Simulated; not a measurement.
```
CELL_PARAMETERS angstrom
      0.00276     4.49816     4.50101
      4.49816     0.00276     4.50101
      4.50091     4.50091     0.00000
ATOMIC_POSITIONS crystal
  Zr 0.00000 0.00000 0.00000
  Zr 0.00000 0.00000 0.50000
  Ta 0.00000 0.50000 0.00000
  Zr 0.00000 0.50000 0.50000
  Zr 0.50000 0.00000 0.00000
  Ta 0.50000 0.00000 0.50000
  Ta 0.50000 0.50000 0.00000
  Ta 0.50000 0.50000 0.50000
  N  0.25449 0.25449 0.24551
  N  0.25449 0.25449 0.74551
  N  0.25868 0.74132 0.25000
  N  0.25883 0.74117 0.75000
  N  0.74117 0.25883 0.25000
  N  0.74132 0.25868 0.75000
  N  0.74551 0.74551 0.25449
  N  0.74551 0.74551 0.75449
```

The mixing enthalpy is taken against the end members in the rock salt type (which need not be the stable form of TaN), relaxed in the same cell and mesh, with TaN held in the symmetric form, which may not be a minimum.

Level of theory: PBE (plane waves to 420 eV, PAW). Spin–orbit coupling is left out; the runs are not spin-polarised. Its k-point mesh 5×5×5, Fermi–Dirac width 0.05 eV.

### Question
Give the composition and order of this alloy cell, and its volume, bond lengths and mixing enthalpy.

### Answer
A 16-atom cell of (Zr,Ta)N started in the rock salt structure, site fractions Zr 0.500, Ta 0.500, short-range order -0.17 in the first shell of the mixed sites (0 is random, a negative value favours unlike neighbours), space group Imma at the end, an ordered arrangement that its symmetry holds.
The volume per atom is 11.38 Å³, the N–Zr bonds is 2.270 Å on average, from 2.249 to 2.291 (24) and the N–Ta bonds is 2.230 Å on average, from 2.210 to 2.251 (24). The mixing enthalpy per site of the mixed sublattice comes out as -20 meV and the departure of the mean lattice parameter from Vegard's line is just under 0.15 %, towards the smaller side.
